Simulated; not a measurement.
## Ta: Li interstitial (started 1.68 Å from the nearest host atom)
Consider a 12-atom supercell of Ta in the bcc (W type) structure (space group Im-3m, No. 229; a = 3.320 Å) at its relaxed geometry.

It is then changed as follows: a neutral Li interstitial (started 1.68 Å from the nearest host atom), atoms relaxed at fixed cell.

Calculations: PBE/PAW, spin-orbit coupling left out. Settings: 7×7×5 k-points, 0.05 eV Fermi–Dirac smearing.

| quantity | base | changed | shift |
|---|---|---|---|
| pressure | -0.1 GPa | 11.7 GPa | +11.73 GPa |
| largest displacement of a host atom from its site in the perfect cell, the lattice's common shift taken out | – | 0.51 Å | – |
| final site of the added atom | – | 10 Ta at 2.04–3.48 Å | – |

Final structure:

```
CELL_PARAMETERS angstrom
     -3.31959     3.31959     3.31959
      3.31959    -3.31959     3.31959
      4.97938     4.97938    -1.65979
ATOMIC_POSITIONS crystal
  Ta 0.00067 0.98323 0.93759
  Ta 0.00033 0.49603 0.00788
  Ta 0.50675 0.00353 0.00746
  Ta 0.50005 0.50050 0.00191
  Ta 0.37123 0.37587 0.35345
  Ta 0.16867 0.17421 0.64937
  Ta 0.32497 0.84077 0.34063
  Ta 0.16359 0.67264 0.67459
  Ta 0.82706 0.34084 0.34701
  Ta 0.66646 0.16549 0.67355
  Ta 0.79419 0.79701 0.35699
  Ta 0.65448 0.65960 0.67591
  Li 0.02154 0.07361 0.22366
```

The cell is small, so the values are those of an ordered compound at a high defect concentration; dilute-limit values will differ. The Li atom started off the symmetric interstitial sites, and the cell with it has no symmetry (P1) before or after relaxation. The final runs are not spin-polarised. An odd electron count without spin: LiTa12. The defect cell is not spin-polarised.
